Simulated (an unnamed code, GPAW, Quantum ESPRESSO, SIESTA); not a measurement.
**One structure in several programs: YMg6Ga (Amm2, 8 atoms in the cell)**

Self-consistent single point.

```
YMg6Ga
1.0
    5.05190     0.00000     0.00000
    0.00000     3.33935     5.75643
    0.00000    -3.33935     5.75643
Y Mg Ga
1 6 1
Cartesian
  2.52595   0.00000   3.74110
  2.52595   1.71295   6.69415
  2.52595  -1.71295   6.69415
  2.52595   0.00000   9.62233
  0.00000   1.72124   4.82884
  0.00000  -1.72124   4.82884
  0.00000   0.00000   7.68425
  0.00000   0.00000   1.95776
```

Shared settings, as the unnamed code writes them: kpoints.mp_grid.grid = 3 3 3; scf.occupations.method = fermi_dirac; scf.occupations.width = 0.1 eV. Potentials and cutoffs stand in the table.

```json
[
 {"code": "unnamed code", "model": "LDA (PW92), PAW files made with PBE", "pressure (GPa)": "-4.00", "largest force (eV/Å)": "0.179", "cutoff": "default"},
 {"code": "Quantum ESPRESSO", "model": "LDA (PW92), PseudoDojo standard norm-conserving (LDA) pseudopotentials", "pressure (GPa)": "-3.96", "largest force (eV/Å)": "0.182", "cutoff": "85 Ry"},
 {"code": "SIESTA", "model": "LDA PW92, numerical atomic orbitals DZP, PseudoDojo LDA standard norm-conserving potentials (rewritten from UPF to PSML)", "pressure (GPa)": "-3.30", "largest force (eV/Å)": "0.143", "cutoff": "grid 300 Ry"},
 {"code": "GPAW", "model": "LDA (Perdew-Wang 92), GPAW PAW datasets LDA (gpaw-data 1.0.1)", "pressure (GPa)": "-3.97", "largest force (eV/Å)": "0.177", "cutoff": "850 eV"}
]
```

Size of the force on each atom (eV/Å): Sizes of forces hide their directions.

| code | Y1 | Mg2 | Mg3 | Mg4 | Mg5 | Mg6 | Mg7 | Ga8 |
|---|---|---|---|---|---|---|---|---|
| unnamed code | 0.179 | 0.051 | 0.051 | 0.073 | 0.076 | 0.076 | 0.033 | 0.059 |
| Quantum ESPRESSO | 0.182 | 0.051 | 0.051 | 0.074 | 0.076 | 0.076 | 0.033 | 0.062 |
| SIESTA | 0.143 | 0.057 | 0.057 | 0.133 | 0.073 | 0.073 | 0.023 | 0.074 |
| GPAW | 0.177 | 0.046 | 0.046 | 0.077 | 0.075 | 0.075 | 0.032 | 0.062 |

The spread over the programs that give each value: pressure within 0.70 GPa; largest force within 0.039 eV/Å.

SIESTA uses small atom-centred bases, whose incompleteness enters pressures, forces and empty levels differently from a plane-wave cutoff. The unnamed code's pressure is given at a fixed set of plane waves, as the other plane-wave codes print theirs. In the force vectors, SIESTA (by 0.104) lies more than 0.08 eV/Å from the median of the plane-wave programs.

On the base mesh (4 3 3) the same programs gave: the unnamed code pressure -3.97 GPa; Quantum ESPRESSO pressure -3.93 GPa; GPAW pressure -3.94 GPa; SIESTA pressure -3.28 GPa. The pressures barely move, but the forces are not converged with the k-mesh: in the unnamed code the force on Ga8 is 0.136 eV/Å on the 4 3 3 mesh, against 0.059 eV/Å on 3 3 3. The forces above therefore compare the programs at one coarse mesh and are not converged values for this structure.

The starting cell comes from a database of computed structures (which also holds hypothetical and non-ambient phases and stackings), without a prior relaxation at this level. Its lattice was rescaled by a random factor within 2.5 % of one.

Left out of this page: CP2K (unsound by tests on forces, stress, charge or solver warnings).

Keys are those of the unnamed code.
